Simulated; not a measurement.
Consider Au in the fcc (Cu type) structure (space group Fm-3m, No. 225; a = 4.125 Å; relaxed with 0.1 eV smearing). Axes: x, y, z lie along the cube axes.

The values are results of r2SCAN/PAW, no spin-orbit coupling, not measurements.

One thing is altered: the cell is stretched by 1.00 % along z with no lateral relaxation; the atoms relax in the strained cell.

**Question.** Predict the stress tensor and what it implies for the stiffness.

**Answer.** Stress of the strained cell less that of the base (GPa, compression positive):
```
   -1.4     0.0     0.0
    0.0    -1.4     0.0
    0.0     0.0    -1.6
```

Then −Δσ_ii/ε with ε = 0.0100 gives relaxed-ion elastic constants: C33 ≈ 158 GPa, C13 ≈ 143 GPa and C23 ≈ 143 GPa.

No phonon test of stability was made.
